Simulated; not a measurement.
Subject: the reaction energy. Reaction: GeO2 (quartz type) + Ge (diamond) → 2 GeO (gas). A negative value means that the right-hand side lies lower.

GeO2 (quartz type, P3₂21), 9 atoms in the cell, k-point mesh 12×12×6 on the run's own vectors.
```yaml
crystal:
  lattice:
    - [5.09024, 0.00000, 0.00000]
    - [-2.54512, 4.40828, 0.00000]
    - [0.00000, 0.00000, 5.76872]
  atoms:
    - { symbol: Ge, position: [0.54442, 0.54442, 0.50000] }
    - { symbol: Ge, position: [0.45558, 0.00000, 0.16667] }
    - { symbol: Ge, position: [0.00000, 0.45558, 0.83333] }
    - { symbol: O, position: [0.29831, 0.39723, 0.74194] }
    - { symbol: O, position: [0.60277, 0.90108, 0.40861] }
    - { symbol: O, position: [0.09892, 0.70169, 0.07528] }
    - { symbol: O, position: [0.39723, 0.29831, 0.25806] }
    - { symbol: O, position: [0.90108, 0.60277, 0.59139] }
    - { symbol: O, position: [0.70169, 0.09892, 0.92472] }
```

Ge (diamond, Fd-3m), 2 atoms in the cell, k-point mesh 10×10×10 on the run's own vectors. Conventional cell: a = 5.7599 Å, b = 5.7599 Å, c = 5.7599 Å, α = 90.00°, β = 90.00°, γ = 90.00°.

An isolated GeO molecule (singlet) in a box of 11 × 11 × 14 Å.

All numbers come from an electronic-structure code, plane waves with PAW, the program's default PAW set, cutoff 420 eV, 500 eV for r2SCAN. The structures are at rest with PBE; other levels are single points on them. HSE06 runs on coarser k-point meshes, mended by the PBE difference between the two meshes. Neutral cells; Fermi-Dirac smearing of at most 0.05 eV in the solids, energies taken to zero width. The lattices are those relaxed with PBE, so at other levels the solids can be strained, which adds to the spread. A dispersion term (D3(BJ), or D4 for r2SCAN) was computed beside these levels and is taken off wherever the name lacks it. Nuclei at rest; no vibrational terms. Cells are local rest points, mostly with their start's symmetry.

Problem. What is the computed value (r2SCAN)?

Solution. 4.84 eV, for GeO2 (quartz type) + Ge (diamond) → 2 GeO (gas).

Problem. List the value at the remaining levels and say how far they part.

Solution. 
```csv
Level,value (eV),less r2SCAN
HSE06,4.70,-0.14
```

The levels span 0.14 eV, from HSE06 (4.70) to r2SCAN (4.84).
